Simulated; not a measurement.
# What H interstitial (started 1.89 Å from the nearest host atom), symmetric start does to CaO

Consider a 16-atom supercell of CaO in the rock salt structure (space group Fm-3m, No. 225; a = 4.831 Å) at its relaxed geometry.

The change: one H atom is added in an open site, starting 1.89 Å from the nearest host atom, atoms relaxed at fixed cell.

The values are results of PBE, spin-orbit coupling left out, not measurements. Settings: 5×5×5 k-points, 0.01 eV Fermi–Dirac smearing.

```json
[
 {"quantity": "pressure", "base": "0.0 GPa", "changed": "2.1 GPa", "shift": "+2.1 GPa"},
 {"quantity": "largest displacement of a host atom from its site in the perfect cell", "base": "–", "changed": "0.07 Å", "shift": "–"},
 {"quantity": "final site of the added atom", "base": "–", "changed": "4 Ca at 2.11 Å and 4 O at 2.16 Å (tetrahedral site)", "shift": "–"}
]
```

Final structure:

```
CELL_PARAMETERS angstrom
      0.00000     4.83070     4.83070
      4.83070     0.00000     4.83070
      4.83070     4.83070     0.00000
ATOMIC_POSITIONS crystal
  O  0.99357 0.99357 0.99835
  O  0.99357 0.99357 0.51450
  O  0.99356 0.50974 0.99835
  O  0.99882 0.49717 0.50200
  O  0.50974 0.99356 0.99835
  O  0.49717 0.99882 0.50200
  O  0.49721 0.49721 0.00353
  O  0.49721 0.49721 0.50204
  Ca 0.24883 0.24883 0.25365
  Ca 0.24883 0.24883 0.74870
  Ca 0.24902 0.74335 0.25382
  Ca 0.24765 0.74758 0.75239
  Ca 0.74335 0.24902 0.25382
  Ca 0.74758 0.24765 0.75239
  Ca 0.74758 0.74758 0.25247
  Ca 0.74758 0.74758 0.75237
  H  0.12207 0.12207 0.12793
```

The cell is small, so the values are those of an ordered compound at a high defect concentration; dilute-limit values will differ. The H atom started away from the tetrahedral site, on a twofold axis through it, and moved onto it. The relaxation kept the symmetry of the start (Imm2), so the atom may sit on a saddle. The defect cell is spin-polarised and ends with 1.0 μB.
